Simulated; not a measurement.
Results of PBEsol (plane waves, PAW) for MoSe₂ (R3m, No. 160; start mp-7581; the 3R polytype, with trigonal-prismatic layers).

Settings: plane-wave cutoff 520 eV, 12×12×12 k mesh, Fermi–Dirac smearing 0.01 eV, no spin polarisation, scalar-relativistic PAW data made under PBE.

Cell (relaxed with PBE-D3(BJ)):

```
CELL_PARAMETERS angstrom
      1.64126     0.94758     6.33078
     -1.64126     0.94758     6.33078
      0.00000    -1.89517     6.33078
ATOMIC_POSITIONS crystal
  Mo 0.33318 0.33318 0.33318
  Se 0.57860 0.57860 0.57860
  Se 0.75455 0.75455 0.75455
```

Task: Give the computed band gap, smallest direct gap on the k points sampled and Γ–Γ gap.

Result: 
band gap: 0.71 eV
smallest direct gap on the k points sampled: 1.54 eV
Γ–Γ gap: 3.00 eV

Note: cell and atoms aren't relaxed at this level (pressure -1.0 GPa); the layer spacing is that of PBE-D3(BJ), which has a dispersion term.

Spin–orbit coupling is not included.

Static lattice: no zero-point or thermal effects.

A start named mp-… is a Materials Project structure.

The program is a quantum-chemistry and plane-wave code.
